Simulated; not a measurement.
A structure of Al-slab on ZrS2 (a run towards one local minimum of the spacing) (ZrS2 octahedral (1T); layers strained to one cell) off equilibrium:

```
CELL_PARAMETERS angstrom
      7.29784     0.00000     0.00000
     -3.64892     6.32012     0.00000
      0.00000     0.00000    30.76300
ATOMIC_POSITIONS crystal
  S  0.33333 0.16667 0.29256
  S  0.33333 0.66667 0.29256
  S  0.83333 0.16667 0.29256
  S  0.83333 0.66667 0.29256
  Zr 0.00000 0.00000 0.33969
  Zr 0.00000 0.50000 0.33969
  Zr 0.50000 0.00000 0.33969
  Zr 0.50000 0.50000 0.33969
  S  0.16667 0.33333 0.38683
  S  0.16667 0.83333 0.38683
  S  0.66667 0.33333 0.38683
  S  0.66667 0.83333 0.38683
  Al 0.38095 0.90476 0.48110
  Al 0.23810 0.19048 0.48110
  Al 0.52381 0.61905 0.48110
  Al 0.80952 0.04762 0.48110
  Al 0.66667 0.33333 0.48110
  Al 0.95238 0.76191 0.48110
  Al 0.09524 0.47619 0.48110
  Al 0.61905 0.09524 0.55654
  Al 0.47619 0.38095 0.55654
  Al 0.76190 0.80952 0.55654
  Al 0.04762 0.23810 0.55654
  Al 0.90476 0.52381 0.55654
  Al 0.19048 0.95238 0.55654
  Al 0.33333 0.66667 0.55654
  Al 0.57143 0.85714 0.63199
  Al 0.42857 0.14286 0.63199
  Al 0.71429 0.57143 0.63199
  Al 0.00000 0.00000 0.63199
  Al 0.85714 0.28571 0.63199
  Al 0.14286 0.71429 0.63199
  Al 0.28571 0.42857 0.63199
  Al 0.38095 0.90476 0.70744
  Al 0.23810 0.19048 0.70744
  Al 0.52381 0.61905 0.70744
  Al 0.80952 0.04762 0.70744
  Al 0.66667 0.33333 0.70744
  Al 0.95238 0.76191 0.70744
  Al 0.09524 0.47619 0.70744
```

Level of theory: PBE+D3(BJ) (plane waves to 420 eV, PAW). Spin–orbit coupling is left out. Its k-point mesh 5×5×1, Fermi–Dirac width 0.05 eV. A dipole correction is on.

**Question.** What forces act on the atoms (eV/Å, in the order given)?

**Answer.** 
| atom | Fx | Fy | Fz |
|---|---|---|---|
| S1 | 0.004 | 0.017 | -0.043 |
| S2 | 0.000 | 0.000 | -0.047 |
| S3 | -0.017 | -0.006 | -0.043 |
| S4 | 0.013 | -0.012 | -0.043 |
| Zr5 | 0.000 | 0.000 | -0.442 |
| Zr6 | 0.038 | 0.019 | -0.492 |
| Zr7 | -0.003 | -0.042 | -0.492 |
| Zr8 | -0.035 | 0.024 | -0.492 |
| S9 | 0.015 | -0.016 | 0.735 |
| S10 | -0.022 | -0.005 | 0.735 |
| S11 | 0.000 | 0.000 | 0.908 |
| S12 | 0.006 | 0.021 | 0.735 |
| Al13 | -0.050 | -0.029 | -0.234 |
| Al14 | -0.037 | 0.000 | -0.261 |
| Al15 | 0.000 | 0.058 | -0.234 |
| Al16 | 0.018 | -0.033 | -0.261 |
| Al17 | 0.000 | 0.000 | -0.672 |
| Al18 | 0.019 | 0.032 | -0.261 |
| Al19 | 0.050 | -0.029 | -0.234 |
| Al20 | -0.001 | 0.006 | 0.215 |
| Al21 | 0.006 | -0.003 | 0.215 |
| Al22 | -0.005 | -0.007 | 0.155 |
| Al23 | -0.004 | 0.007 | 0.155 |
| Al24 | -0.005 | -0.004 | 0.215 |
| Al25 | 0.008 | -0.001 | 0.155 |
| Al26 | 0.000 | 0.000 | 0.233 |
| Al27 | -0.008 | 0.004 | -0.201 |
| Al28 | -0.016 | -0.014 | -0.180 |
| Al29 | -0.004 | 0.021 | -0.180 |
| Al30 | 0.000 | 0.000 | -0.165 |
| Al31 | 0.021 | -0.007 | -0.180 |
| Al32 | 0.001 | -0.009 | -0.201 |
| Al33 | 0.008 | 0.005 | -0.201 |
| Al34 | 0.005 | -0.006 | 0.163 |
| Al35 | 0.006 | -0.004 | 0.153 |
| Al36 | -0.008 | -0.002 | 0.163 |
| Al37 | 0.000 | 0.008 | 0.153 |
| Al38 | 0.000 | 0.000 | 0.155 |
| Al39 | -0.007 | -0.004 | 0.153 |
| Al40 | 0.002 | 0.007 | 0.163 |
